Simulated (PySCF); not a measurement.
PySCF 2.14.0, B3LYP/def2-svp: Si(OH)4 (O[Si](O)(O)O), 9 atoms. The geometry is a generated start, not checked to be a minimum at this level.

```
Quantity                                      Result
-------------------------------  -------------------
task                             energy and gradient
method                                         b3lyp
basis                                       def2-svp
mol.max_memory                               7000 MB
mf.init_guess                        minao (default)
mf.DIIS                              CDIIS (default)
mf.diis_space                            8 (default)
mf.conv_tol                          1e-09 (default)
mf.grids.level                           3 (default)
basis functions (reference run)                   94
grid points (reference run)                   114744
```

```xyz
9

O      0.7300     1.1896    -0.8331
Si     0.0032    -0.0026    -0.0034
O     -1.0587     0.7072     1.0013
O     -0.6490    -1.0050    -1.1043
O      0.9826    -0.9075     0.9239
H      0.9659     1.9881    -0.3694
H     -1.4016     0.2003     1.7312
H     -1.1196    -0.6278    -1.8416
H      1.5473    -1.5424     0.4954
```

The reference run uses exact four-centre integrals. Single runs; times are not shown.

Settings tried, all else as in the reference:
- density fitting of J alone, exact K
- density fitting
- density fitting, auxbasis = def2-universal-jfit
- density fitting, auxbasis = autoaux

Task: Sort the settings: which keep to the reference within 0.10 meV/atom in energy, 1.0 meV/Å in forces (largest component), and which don't?

Result: Within it: density fitting. At the edge, too close to call: density fitting, auxbasis = autoaux. Outside: density fitting of J alone, exact K; density fitting, auxbasis = def2-universal-jfit.

```
setting                                          energy against the reference  difference in forces (largest component)
-----------------------------------------------  ----------------------------  ----------------------------------------
density fitting                                               −0.072 meV/atom                                0.41 meV/Å
density fitting, auxbasis = autoaux                           +0.041 meV/atom                                 1.2 meV/Å
density fitting of J alone, exact K                            −0.29 meV/atom                                0.23 meV/Å
density fitting, auxbasis = def2-universal-jfit                 +920 meV/atom                                 500 meV/Å
```

Total energies are compared; such shifts often cancel in part in energy differences. def2-universal-jfit is made for Coulomb alone and misses functions that exchange needs. Also tried and not ranked: density fitting, auxbasis = def2-universal-jkfit (same energy as a listed run); COSX exchange (sgx_fit, pjs) with fitted J, mf.with_df.grids_level_i = 1, mf.with_df.grids_level_f = 1 (gradient came out as NaN); COSX exchange (sgx_fit, pjs) with fitted J, mf.with_df.grids_level_i = 1, mf.with_df.grids_level_f = 2 (default) (gradient came out as NaN); COSX exchange (sgx_fit, pjs) with fitted J, mf.with_df.grids_level_i = 1, mf.with_df.grids_level_f = 3 (gradient came out as NaN); COSX exchange (sgx_fit, pjs) with fitted J, mf.with_df.grids_level_i = 1, mf.with_df.grids_level_f = 4 (gradient came out as NaN). The tolerance is a choice made for this comparison.
